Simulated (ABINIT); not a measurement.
Refining one setting for AgSnF6 (P-1, 8 atoms in the cell)

Space group P-1 (No. 2); a = 5.204 Å, b = 5.253 Å, c = 5.632 Å, α = 64.33°, β = 89.30°, γ = 61.22°

| atom | site | symmetry | x | y | z |
|---|---|---|---|---|---|
| F | 2i | 1 | 0.2508 | 0.1463 | 0.7367 |
| F | 2i | 1 | 0.4242 | 0.4399 | 0.2768 |
| F | 2i | 1 | 0.1356 | 0.1243 | 0.2624 |
| Ag | 1a | -1 | 0.0000 | 0.0000 | 0.0000 |
| Sn | 1f | -1 | 0.5000 | 0.0000 | 0.5000 |

Method of the run: PBEsol, norm-conserving pseudopotentials (PseudoDojo nc-sr-04 PBEsol standard) (plane waves; ABINIT).

The starting cell comes from a database of published, mostly measured structures (it also holds non-ambient and calculated ones), without a prior relaxation at this level. In the base run, with a pressure of about 3 GPa the cell is away from its equilibrium volume at this level. The runs are not spin-polarised, although Ag(II) is d⁹ with an unpaired electron, so they don't describe the magnetic ground state. Without a gap this mesh is coarse (it stands for a supercell whose shortest vector is 11 Å).

Held fixed: pseudos = [F.upf, Ag.upf, Sn.upf]; occopt = 6; tsmear = 0.00183747 Ha; ngkpt = 3 3 2; nshiftk = 1; shiftk = 0.5 0.5 0.5; potentials = PseudoDojo nc-sr-04 PBEsol standard; nband = 48; kptopt = 1; nstep = 80; toldfe = 1e-09 Ha.

ΔF is the free energy per atom less that of the last row (55 Ha).

| ecut | ΔF (meV/atom) | pressure (GPa) | largest force (eV/Å) | plane waves | iterations |
|---|---|---|---|---|---|
| 17 Ha | 13276.7 | -408.09 | 1.163 | 2676 | 15 |
| 21 Ha | 4424.3 | -193.36 | 0.824 | 3671 | 15 |
| 25 Ha | 1275.0 | -73.93 | 0.311 | 4760 | 15 |
| 29 Ha | 300.9 | -21.21 | 0.484 | 5952 | 14 |
| 34 Ha | ? | -0.64 | 0.450 | 7537 | 15 |
| 38 Ha | ? | 2.84 | 0.456 | 8901 | 15 |
| 42 Ha | 0.52 | 3.44 | 0.455 | 10358 | 15 |
| 48 Ha | 0.31 | 3.45 | 0.454 | 12650 | 15 |
| 55 Ha | 0.00 | 3.45 | 0.454 | 15524 | 15 |

Problem. Complete the blanks.

Solution. 
- 34 Ha, ΔF (meV/atom): 33.5
- 38 Ha, ΔF (meV/atom): 3.7
